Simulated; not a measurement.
**(Ge,Sn): SnGe**

A 64-atom cell of (Ge,Sn) started in the hexagonal diamond (lonsdaleite) structure, site fractions Ge 0.500, Sn 0.500, short-range order 0.00 among the nearest mixed sites of the first mixed sublattice (0 is random, a negative value favours unlike neighbours), space group P1 at the end.

Method: PBE (plane waves to 420 eV, PAW). Scalar-relativistic, without spin–orbit coupling. Its k-point mesh 3×3×2, Fermi–Dirac width 0.01 eV.

The volume per atom comes out as 29.87 Å³ and the Ge–Sn bonds (within 1.22 times the sum of covalent radii) is 2.696 Å on average, from 2.629 to 2.754 (64). The Ge–Ge bonds (within 1.22 times the sum of covalent radii) is 2.547 Å on average, from 2.496 to 2.610 (32) and the Sn–Sn bonds (within 1.22 times the sum of covalent radii) is 2.831 Å on average, from 2.779 to 2.892 (32). The PBE gap over the mesh and listed points off it comes out as 0.18 eV.

```yaml
crystal:
  lattice:
    - [2.17795, -11.37746, -7.22672]
    - [-2.18070, 11.36141, -7.20420]
    - [10.92547, 3.80109, 7.21790]
  atoms:
    - { symbol: Ge, position: [0.62929, 0.47218, 0.16958] }
    - { symbol: Ge, position: [0.37797, 0.57538, 0.04320] }
    - { symbol: Sn, position: [0.88535, 0.09119, 0.03616] }
    - { symbol: Sn, position: [0.40590, 0.10093, 0.54189] }
    - { symbol: Sn, position: [0.62056, 0.71276, 0.41122] }
    - { symbol: Sn, position: [0.14063, 0.21926, 0.40738] }
    - { symbol: Sn, position: [0.38376, 0.84993, 0.30230] }
    - { symbol: Sn, position: [0.87436, 0.34633, 0.28398] }
    - { symbol: Ge, position: [0.14758, 0.98572, 0.16539] }
    - { symbol: Ge, position: [0.63975, 0.21628, 0.91001] }
    - { symbol: Ge, position: [0.39102, 0.34941, 0.79771] }
    - { symbol: Ge, position: [0.64948, 0.97443, 0.67430] }
    - { symbol: Ge, position: [0.13648, 0.46427, 0.67133] }
    - { symbol: Ge, position: [0.86875, 0.57442, 0.53439] }
    - { symbol: Sn, position: [0.12516, 0.71944, 0.91527] }
    - { symbol: Ge, position: [0.89995, 0.86243, 0.80448] }
    - { symbol: Ge, position: [0.35957, 0.03540, 0.32382] }
    - { symbol: Ge, position: [0.12217, 0.15992, 0.20053] }
    - { symbol: Ge, position: [0.59759, 0.64165, 0.19880] }
    - { symbol: Sn, position: [0.10420, 0.64338, 0.69598] }
    - { symbol: Sn, position: [0.38518, 0.29877, 0.59518] }
    - { symbol: Sn, position: [0.86081, 0.76993, 0.59078] }
    - { symbol: Sn, position: [0.12348, 0.41957, 0.46579] }
    - { symbol: Ge, position: [0.61077, 0.90899, 0.47002] }
    - { symbol: Ge, position: [0.83724, 0.52452, 0.33163] }
    - { symbol: Sn, position: [0.36460, 0.76841, 0.08594] }
    - { symbol: Ge, position: [0.11696, 0.91874, 0.96305] }
    - { symbol: Sn, position: [0.37053, 0.53731, 0.83773] }
    - { symbol: Ge, position: [0.87054, 0.03464, 0.82891] }
    - { symbol: Ge, position: [0.63235, 0.15867, 0.71574] }
    - { symbol: Ge, position: [0.85148, 0.27338, 0.07216] }
    - { symbol: Sn, position: [0.61572, 0.40308, 0.96353] }
    - { symbol: Sn, position: [0.55764, 0.22141, 0.33935] }
    - { symbol: Ge, position: [0.29364, 0.34650, 0.20836] }
    - { symbol: Sn, position: [0.77742, 0.82413, 0.18508] }
    - { symbol: Sn, position: [0.31424, 0.83677, 0.70696] }
    - { symbol: Ge, position: [0.55936, 0.47726, 0.57381] }
    - { symbol: Sn, position: [0.04865, 0.96573, 0.58275] }
    - { symbol: Ge, position: [0.32659, 0.60008, 0.47588] }
    - { symbol: Sn, position: [0.79424, 0.09158, 0.46354] }
    - { symbol: Sn, position: [0.03430, 0.70320, 0.33297] }
    - { symbol: Sn, position: [0.56227, 0.97064, 0.08984] }
    - { symbol: Ge, position: [0.29483, 0.09272, 0.95877] }
    - { symbol: Ge, position: [0.55335, 0.72758, 0.82952] }
    - { symbol: Ge, position: [0.05368, 0.22222, 0.84745] }
    - { symbol: Ge, position: [0.79837, 0.34742, 0.71269] }
    - { symbol: Sn, position: [0.04463, 0.45687, 0.07385] }
    - { symbol: Sn, position: [0.80392, 0.59087, 0.94842] }
    - { symbol: Sn, position: [0.43988, 0.28549, 0.16496] }
    - { symbol: Ge, position: [0.19776, 0.39879, 0.04317] }
    - { symbol: Ge, position: [0.69179, 0.90060, 0.02584] }
    - { symbol: Sn, position: [0.20724, 0.91035, 0.54257] }
    - { symbol: Ge, position: [0.43772, 0.51988, 0.41105] }
    - { symbol: Sn, position: [0.93716, 0.02436, 0.40277] }
    - { symbol: Sn, position: [0.19836, 0.64402, 0.30293] }
    - { symbol: Ge, position: [0.70196, 0.15799, 0.29713] }
    - { symbol: Sn, position: [0.96104, 0.79210, 0.16310] }
    - { symbol: Sn, position: [0.45027, 0.04010, 0.91922] }
    - { symbol: Sn, position: [0.19914, 0.16612, 0.79820] }
    - { symbol: Ge, position: [0.46933, 0.78731, 0.66848] }
    - { symbol: Sn, position: [0.95255, 0.28968, 0.68281] }
    - { symbol: Ge, position: [0.69879, 0.40741, 0.55072] }
    - { symbol: Ge, position: [0.94180, 0.52205, 0.90754] }
    - { symbol: Sn, position: [0.69888, 0.66810, 0.78208] }
```
